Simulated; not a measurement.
Amorphous Al₂₈O₄₄Zr, 73 atoms at 3.32 g/cm³, one PBE-relaxed geometry, zone centre. Methods: PBE, scalar-relativistic without spin-orbit coupling; r2SCAN, scalar-relativistic without spin-orbit coupling; HSE06, scalar-relativistic without spin-orbit coupling. Plane waves to 420 eV (r2SCAN 500 eV); exact exchange is cut at the cell's faces. At PBE the levels at the filled edge of the gap are localised (band-tail or defect states), and the nearest spread-out levels lie 4.1 eV apart at the zone centre. All rungs ran without spin polarisation.

The cell was made by melting and quenching with the CHGNet potential and then relaxed with DFT. O atoms were pushed apart under 1.9 Å during the dynamics, to hinder bonds among them. The hot cell started wider than the set density and was brought back towards it in steps. It is the lowest in DFT energy of 2 quenches. It is a model cell: composition and starting density were chosen by hand, and all elements were melted together. No dispersion term was used. Its density started from a set value of 3.21 and ended at 3.32 g/cm³. The simulated quench (nominally 410 K/ps over its main leg) is rapid and tends to freeze in more defects than a deposited or slowly cooled glass has. Values belong to this one cell and scatter from quench to quench. The volume was free in the relaxation, at fixed shape. Stress components on the final sampling reach 0.7 GPa.

The relaxation ran on the zone centre alone. At PBE the level gap is 3.54 eV on a 2×2×2 Γ-centred mesh, and the spacing at the zone centre alone 3.58 eV.

Task: What zone-centre spacing does r2SCAN give, roughly?

Result: 4.22 eV (+0.63 eV against PBE).

Task: What zone-centre spacing does HSE06 give, roughly?

Result: 5.28 eV (+1.69 eV against PBE).

The highest filled and the lowest empty state spread over these numbers of atoms (participation numbers): PBE: 8.7 and 58.9; r2SCAN: 7.3 and 57.8; HSE06: 7.4 and 58.0.
